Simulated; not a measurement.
Consider KI in the rock salt structure (space group Fm-3m, No. 225; a = 7.007 Å). Axes: x, y, z lie along the cube axes.

Computed with PBEsol (PAW; 420 eV plane waves; no SOC).

Base values:

```
Property   Result
--------  -------
Band gap  3.87 eV
```

Modification: a pure shear with ε_yz = ε_zy = -0.0350, atoms relaxed at fixed cell.

Question: What happens to the stress and band gap?

Answer: The stress (xx, yy, zz, yz, xz, xy; compression positive) is (-0.02, 0.01, 0.01, 0.25, 0.00, 0.00) GPa; the band gap decreases by 0.11 eV to 3.76 eV.

Spin-orbit coupling, missing from the scalar runs, can matter with I. The cells carry an imposed strain or load. No phonon test of stability was made.
